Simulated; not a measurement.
## (AlN)10/(GaN)5 zinc blende (111) superlattice on AlN (AlN and GaN held in this type, which need not be the stable form)

A (111) superlattice of 10 double layers of AlN and 5 of GaN (both in the zinc blende type), in-plane lattice that of AlN; the cell holds Al10N15Ga5 (AlN and GaN held in this type, which need not be the stable form). Offsets are the edge of GaN less that of AlN.

Methods: PBE (plane waves to 420 eV, PAW); r2SCAN (plane waves to 500 eV, PAW); HSE06 (plane waves to 420 eV, PAW). Geometries and values that name no level are of the first. Spin–orbit coupling is left out; PBE gaps are too small against experiment. Its k-point mesh 9×9×1, Fermi–Dirac width 0.01 eV. HSE06 ran on meshes of its own (9×9×3); its edges and gaps are taken over the mesh and over extra points off it, mostly where PBE has its edges.

* **period**: 38.73 Å
* **in-plane lattice vector**: 3.113 Å
* **strain of bulk GaN held on this lattice, in plane and along the normal**: -3.20 %, then +1.39 %
* **PBE gap of the superlattice over the mesh and listed points off it**: 2.13 eV
* **slope of the mean potential energy in AlN**: +0.8 MV/cm × e
* **slope of the mean potential energy in GaN**: -1.8 MV/cm × e
* **r2SCAN gap of the superlattice over the mesh and listed points off it**: 2.55 eV
* **valence offset, GaN less AlN (PBE)**: +0.94 eV
* **conduction offset, GaN less AlN (PBE)**: -0.69 eV
* **alignment (PBE)**: type I (straddling)
* **valence offset, GaN less AlN (HSE06 edges on the PBE line-up)**: +1.02 eV
* **conduction offset, GaN less AlN (HSE06 edges on the PBE line-up)**: -0.56 eV
* **alignment (HSE06 edges on the PBE line-up)**: type I (straddling)

```xyz
30
Lattice="3.1135 0.0000 0.0000 -1.5567 2.6963 0.0000 0.0000 0.0000 38.7302" Properties=species:S:1:pos:R:3 pbc="T T T"
Al     0.0000     0.0000    -0.0476
N      0.0000     0.0000     1.8583
Al     0.0000     1.7976     2.4954
N      0.0000     1.7976     4.4004
Al     1.5567     0.8988     5.0375
N      1.5567     0.8988     6.9425
Al     0.0000     0.0000     7.5796
N      0.0000     0.0000     9.4847
Al     0.0000     1.7976    10.1219
N      0.0000     1.7976    12.0269
Al     1.5567     0.8988    12.6641
N      1.5567     0.8988    14.5692
Al     0.0000     0.0000    15.2064
N      0.0000     0.0000    17.1114
Al     0.0000     1.7976    17.7486
N      0.0000     1.7976    19.6535
Al     1.5567     0.8988    20.2908
N      1.5567     0.8988    22.1961
Al     0.0000     0.0000    22.8289
N      0.0000     0.0000    24.7229
Ga     0.0000     1.7976    25.4339
N      0.0000     1.7976    27.3947
Ga     1.5567     0.8988    28.0945
N      1.5567     0.8988    30.0570
Ga     0.0000     0.0000    30.7572
N      0.0000     0.0000    32.7197
Ga     0.0000     1.7976    33.4197
N      0.0000     1.7976    35.3818
Ga     1.5567     0.8988    36.0861
N      1.5567     0.8988    38.0612
```
